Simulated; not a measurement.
Input for LaScO3/KTaO3 cubic perovskite (001) superlattice K4La4Sc5Ta3O24 on KTaO3, with like interfaces (LaScO3 held in this type, which need not be the stable form; untilted and non-polar, as the cell's symmetry holds it, where a distortion can lie lower):

Input:
```yaml
crystal:
  lattice:
    - [4.024596274, 0.0, 0.0]
    - [0.0, 4.024596274, 0.0]
    - [0.0, 0.0, 32.578757305]
  atoms:
    - { symbol: La, position: [0.0, 0.0, 0.06307] }
    - { symbol: O, position: [0.5, 0.5, 0.06307] }
    - { symbol: Sc, position: [0.5, 0.5, 0.1261399] }
    - { symbol: O, position: [0.5, 0.0, 0.1261399] }
    - { symbol: O, position: [0.0, 0.5, 0.1261399] }
    - { symbol: La, position: [0.0, 0.0, 0.1892099] }
    - { symbol: O, position: [0.5, 0.5, 0.1892099] }
    - { symbol: Sc, position: [0.5, 0.5, 0.2522799] }
    - { symbol: O, position: [0.5, 0.0, 0.2522799] }
    - { symbol: O, position: [0.0, 0.5, 0.2522799] }
    - { symbol: La, position: [0.0, 0.0, 0.3153498] }
    - { symbol: O, position: [0.5, 0.5, 0.3153498] }
    - { symbol: Sc, position: [0.5, 0.5, 0.3784198] }
    - { symbol: O, position: [0.5, 0.0, 0.3784198] }
    - { symbol: O, position: [0.0, 0.5, 0.3784198] }
    - { symbol: La, position: [0.0, 0.0, 0.4414898] }
    - { symbol: O, position: [0.5, 0.5, 0.4414898] }
    - { symbol: Sc, position: [0.5, 0.5, 0.5045597] }
    - { symbol: O, position: [0.5, 0.0, 0.5045597] }
    - { symbol: O, position: [0.0, 0.5, 0.5045597] }
    - { symbol: K, position: [0.0, 0.0, 0.5669783] }
    - { symbol: O, position: [0.5, 0.5, 0.5669783] }
    - { symbol: Ta, position: [0.5, 0.5, 0.6287455] }
    - { symbol: O, position: [0.5, 0.0, 0.6287455] }
    - { symbol: O, position: [0.0, 0.5, 0.6287455] }
    - { symbol: K, position: [0.0, 0.0, 0.6905127] }
    - { symbol: O, position: [0.5, 0.5, 0.6905127] }
    - { symbol: Ta, position: [0.5, 0.5, 0.7522799] }
    - { symbol: O, position: [0.5, 0.0, 0.7522799] }
    - { symbol: O, position: [0.0, 0.5, 0.7522799] }
    - { symbol: K, position: [0.0, 0.0, 0.8140471] }
    - { symbol: O, position: [0.5, 0.5, 0.8140471] }
    - { symbol: Ta, position: [0.5, 0.5, 0.8758142] }
    - { symbol: O, position: [0.5, 0.0, 0.8758142] }
    - { symbol: O, position: [0.0, 0.5, 0.8758142] }
    - { symbol: K, position: [0.0, 0.0, 0.9375814] }
    - { symbol: O, position: [0.5, 0.5, 0.9375814] }
    - { symbol: Sc, position: [0.5, 0.5, 0.0] }
    - { symbol: O, position: [0.5, 0.0, 0.0] }
    - { symbol: O, position: [0.0, 0.5, 0.0] }
basis:
  ecutwfc: 420
  ecutrho_ratio: 4
  xc_grid: 2
kpoints:
  mp_grid: { grid: [9, 9, 1] }
hamiltonian:
  xc: pbe
  dispersion: none
  pseudopotentials: { kind: paw }
scf:
  n_extra_bands: 42
  occupations: { method: fermi_dirac, width: 0.05 }
output:
  forces: true
  stress: true
  eigenstates:
    kpoints:
      - [0, 0, 0]
      - [0, 0, 0.5]
      - [0.5, 0.5, 0]
      - [0.5, 0, 0]
      - [0, 0.5, 0]
    e_range: [-4.0, 6.0]
    localisation: true
relax:
  f_tol: 0.02
  max_steps: 60
  cell: { fix: [a, b, angles], stress_tol: 0.08 }
```

All values below come from PBE (plane waves to 420 eV, PAW). Scalar-relativistic, without spin–orbit coupling; the runs are not spin-polarised. Its k-point mesh 9×9×1, Fermi–Dirac width 0.05 eV.

Question: Write the closing report of this run, without the band table and long remarks, to eight decimals at most.

Answer: 
```
SCF converged after 8 iterations
Free energy (F): -85304.368964 eV
Harris-Foulkes:  -85304.368964 eV  (|F-HF|=9.17e-10)
Internal energy: -85304.241924 eV  (E = F + TS)
E sigma→0 (E₀):  -85304.305444 eV
Entropy (-TS):   -0.127040 eV (-3.176 meV/atom)
Fermi energy:    8.767340 eV
--- Per-component energies (eV) ---
  E_band       = -1587.199314
  E_kinetic    = 8402.632093
  E_local      = -18025.385664  (includes V_loc(G=0)·N_el)
  E_nonlocal   = 2022.408550
  E_hartree    = 6470.220720
  E_xc         = -4064.062324
  E_vxc        = -4791.160126  (∫ρ·V_xc dr)
  E_paw        = -58547.927416  (= ΣΔE_a)
  E_vpaw       = -2136.193817  (= ΣTr[D̂ρ^β])
  E_aug_tail   = 0.058775  (compensation charges beyond the density's cutoff)
  E_ewald      = -21562.186658
  E_smearing   = -0.127040  (= −TS)
  E_closure    = 0.000000  (closes the sum)
  Σ components = -85304.368964   (vs F -85304.368964, Δ=0.00e0)
--- Forces (eV/Å), atoms counted from 1 ---
  atom   1  La     0.00000000     0.00000000     0.00256580
  atom   2  O      0.00000000     0.00000000    -0.00255788
  atom   3  Sc     0.00000000     0.00000000    -0.00928687
  atom   4  O      0.00000000     0.00000000     0.00485671
  atom   5  O      0.00000000     0.00000000     0.00485671
  atom   6  La     0.00000000     0.00000000    -0.00678503
  atom   7  O      0.00000000     0.00000000     0.00164627
  atom   8  Sc     0.00000000     0.00000000     0.00000000
  atom   9  O      0.00000000     0.00000000     0.00000000
  atom  10  O      0.00000000    0.00000000     0.00000000
  atom  11  La     0.00000000     0.00000000     0.00678503
  atom  12  O      0.00000000     0.00000000    -0.00164627
  atom  13  Sc     0.00000000     0.00000000     0.00928687
  atom  14  O      0.00000000     0.00000000    -0.00485671
  atom  15  O      0.00000000     0.00000000    -0.00485671
  atom  16  La     0.00000000     0.00000000    -0.00256580
  atom  17  O      0.00000000     0.00000000     0.00255788
  atom  18  Sc     0.00000000     0.00000000     0.01442019
  atom  19  O      0.00000000     0.00000000    -0.00218132
  atom  20  O      0.00000000     0.00000000    -0.00218132
  atom  21  K      0.00000000     0.00000000    -0.00640136
  atom  22  O      0.00000000     0.00000000    -0.00778338
  atom  23  Ta     0.00000000     0.00000000     0.00310269
  atom  24  O      0.00000000     0.00000000    -0.00047950
  atom  25  O      0.00000000     0.00000000    -0.00047950
  atom  26  K      0.00000000     0.00000000     0.00183947
  atom  27  O      0.00000000     0.00000000    -0.00346949
  atom  28  Ta     0.00000000    0.00000000     0.00000000
  atom  29  O      0.00000000     0.00000000     0.00000000
  atom  30  O      0.00000000     0.00000000     0.00000000
  atom  31  K      0.00000000     0.00000000    -0.00183947
  atom  32  O      0.00000000     0.00000000     0.00346949
  atom  33  Ta     0.00000000     0.00000000    -0.00310269
  atom  34  O      0.00000000     0.00000000     0.00047950
  atom  35  O      0.00000000     0.00000000     0.00047950
  atom  36  K      0.00000000     0.00000000     0.00640136
  atom  37  O      0.00000000     0.00000000     0.00778338
  atom  38  Sc     0.00000000     0.00000000    -0.01442019
  atom  39  O      0.00000000     0.00000000     0.00218132
  atom  40  O      0.00000000     0.00000000     0.00218132
  max |Σ_I F_I| component: 1.04e-17 eV/Å
--- Stress (GPa, compression-positive) ---
        1.779415       0.000000       0.000000
        0.000000       1.779415       0.000000
        0.000000       0.000000      -0.022656
  P = ⅓ Tr σ = 1.1787 GPa (11.787 kbar)
--- Relaxed structure (10 steps of the walk, 10 accepted, 2 SCFs on fresh bases) ---
  F+E_penalty+E_count = -85304.36896421 eV   max|allowed force component| = 1.442e-2 eV/Å   (the final SCF, on the basis selected at the relaxed cell)
  cell:  # Å, volume = 541.2492 Å³
    - [4.02459627, 0.0, 0.0]
    - [0.0, 4.02459627, 0.0]
    - [0.0, 0.0, 33.41585875]
  atoms:
    - { symbol: La, position: [0.0, 0.0, 0.05022500] }
    - { symbol: O, position: [0.5, 0.5, 0.06511890] }
    - { symbol: Sc, position: [0.5, 0.5, 0.12549166] }
    - { symbol: O, position: [0.5, 0.0, 0.13703787] }
    - { symbol: O, position: [0.0, 0.5, 0.13703787] }
    - { symbol: La, position: [0.0, 0.0, 0.18416316] }
    - { symbol: O, position: [0.5, 0.5, 0.19103700] }
    - { symbol: Sc, position: [0.5, 0.5, 0.25227987] }
    - { symbol: O, position: [0.5, 0.0, 0.25227987] }
    - { symbol: O, position: [0.0, 0.5, 0.25227987] }
    - { symbol: La, position: [0.0, 0.0, 0.32039657] }
    - { symbol: O, position: [0.5, 0.5, 0.31352274] }
    - { symbol: Sc, position: [0.5, 0.5, 0.37906808] }
    - { symbol: O, position: [0.5, 0.0, 0.36752186] }
    - { symbol: O, position: [0.0, 0.5, 0.36752186] }
    - { symbol: La, position: [0.0, 0.0, 0.45433474] }
    - { symbol: O, position: [0.5, 0.5, 0.43944084] }
    - { symbol: Sc, position: [0.5, 0.5, 0.51011868] }
    - { symbol: O, position: [0.5, 0.0, 0.49735441] }
    - { symbol: O, position: [0.0, 0.5, 0.49735441] }
    - { symbol: K, position: [0.0, 0.0, 0.57100278] }
    - { symbol: O, position: [0.5, 0.5, 0.57219115] }
    - { symbol: Ta, position: [0.5, 0.5, 0.63070008] }
    - { symbol: O, position: [0.5, 0.0, 0.63192391] }
    - { symbol: O, position: [0.0, 0.5, 0.63192391] }
    - { symbol: K, position: [0.0, 0.0, 0.69183625] }
    - { symbol: O, position: [0.5, 0.5, 0.69237646] }
    - { symbol: Ta, position: [0.5, 0.5, 0.75227987] }
    - { symbol: O, position: [0.5, 0.0, 0.75227987] }
    - { symbol: O, position: [0.0, 0.5, 0.75227987] }
    - { symbol: K, position: [0.0, 0.0, 0.81272349] }
    - { symbol: O, position: [0.5, 0.5, 0.81218328] }
    - { symbol: Ta, position: [0.5, 0.5, 0.87385965] }
    - { symbol: O, position: [0.5, 0.0, 0.87263583] }
    - { symbol: O, position: [0.0, 0.5, 0.87263583] }
    - { symbol: K, position: [0.0, 0.0, 0.93355695] }
    - { symbol: O, position: [0.5, 0.5, 0.93236858] }
    - { symbol: Sc, position: [0.5, 0.5, -0.00555894] }
    - { symbol: O, position: [0.5, 0.0, 0.00720532] }
    - { symbol: O, position: [0.0, 0.5, 0.00720532] }
```

Cost: roughly 23 core-minutes.
